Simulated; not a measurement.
Worked example: self-consistent single point of RbPbF3 (Pm-3m, 5 atoms in the cell) in the unnamed code.

Level of theory: LDA (PW92), PAW files made with PBE (plane waves; the unnamed code).

```yaml
crystal:
  lattice:
    - [4.86172, 0.00000, 0.00000]
    - [0.00000, 4.86172, 0.00000]
    - [0.00000, 0.00000, 4.86172]
  atoms:
    - { symbol: Rb, position: [0.00000, 0.00000, 0.00000] }
    - { symbol: Pb, position: [0.50000, 0.50000, 0.50000] }
    - { symbol: F, position: [0.00000, 0.50000, 0.50000] }
    - { symbol: F, position: [0.50000, 0.00000, 0.50000] }
    - { symbol: F, position: [0.50000, 0.50000, 0.00000] }
```

Reference input (self-consistent single point, DFT, PBEsol, plane waves, PAW files made with PBE): kpoints.mp_grid.grid = 4 4 4; hamiltonian.xc = pbesol; hamiltonian.pseudopotentials = {kind: paw} (the program's default PAW files); scf.occupations.method = fixed. This run's input differs from it in these lines:

Unnamed-code input:
```diff
@@ -14,3 +14,3 @@
 hamiltonian:
-  xc: pbesol
+  xc: lda
   pseudopotentials: { paw: { folder: ./paw }, kind: paw }
```

Output (repeated stretches shortened):

```
SCF iter   1: F=—  HF=-17163.860241 eV  |F-HF|=—  |Δ(HF+E_count)|=         —  Δρ=1.24e-1  dr2=1.51e1  ethr=3.10e-3  ⟨swp⟩=4.8  Hψ=1154  notcnv=0  defer=22
all-band conjugate gradients solve this SCF's bands
preconditioner: auto → Resta (q_TF=auto, 2.325 Å⁻¹)
SCF iter   2: F=—  HF=-17160.541746 eV  |F-HF|=—  |Δ(HF+E_count)|=    3.32e0  Δρ=5.98e-2  dr2=2.78e0  ethr=3.10e-3  ⟨swp⟩=3.4  Hψ=704  notcnv=0  defer=22
   [... lines left out ...]
SCF iter   6: F=—  HF=-17159.702016 eV  |F-HF|=—  |Δ(HF+E_count)|=   1.75e-4  Δρ=2.55e-4  dr2=7.00e-5  ethr=4.39e-6  ⟨swp⟩=2.4  Hψ=470  notcnv=0  defer=26
SCF iter   7: F=—  HF=-17159.702019 eV  |F-HF|=—  |Δ(HF+E_count)|=   3.20e-6  Δρ=7.05e-5  dr2=6.66e-6  ethr=1.59e-7  ⟨swp⟩=2.1  Hψ=468  notcnv=0  defer=26
SCF iter   8: F=—  HF=-17159.702018 eV  |F-HF|=—  |Δ(HF+E_count)|=   1.15e-6  Δρ=1.46e-5  dr2=3.89e-7  ethr=1.51e-8  ⟨swp⟩=2.2  Hψ=433  notcnv=0  defer=26
SCF iter   9: F=-17159.702018 eV  HF=-17159.702018 eV  |F-HF|=4.90e-9  |Δ(HF+E_count)|=   1.02e-7  Δρ=2.00e-6  dr2=6.80e-9  ethr=2.27e-10  ⟨swp⟩=12.7  Hψ=1545  notcnv=0
SCF 1 converged in 9 iterations: F = -17159.702018 eV  dr2 = 6.80e-9
Free energy (F): -17159.702018 eV
Internal energy: -17159.702018 eV  (E = F + TS)
E sigma→0 (E₀):  -17159.702018 eV
Fermi energy:    3.913077 eV
--- Forces (eV/Å), atoms counted from 1 ---
  atom   1  Rb    -0.00000000     0.00000000    -0.00000000
   [... zero for the other atoms too ...]
--- Stress (GPa, compression-positive) ---
       -4.054585       0.000000       0.000000
       -0.000000      -4.054585      -0.000000
       -0.000000       0.000000      -4.054585
  P = ⅓ Tr σ = -4.0546 GPa (-40.546 kbar)
  The stress holds the Pulay correction. Without it, at fixed plane waves, as pw.x and ABINIT print it: P = -4.3361 GPa
```

The run converged in 9 iterations. Against the reference run the pressure goes from -1.81 to -4.05 GPa and the gap on the mesh goes from 2.978 to 2.917 eV.

The starting cell comes from a database of computed structures (which also holds hypothetical and non-ambient phases and stackings), without a prior relaxation at this level. Spin-orbit coupling is off. With a pressure of about -4 GPa the cell is away from its equilibrium volume at this level. The unnamed code's pressure includes its estimate of the finite-basis (Pulay) stress.
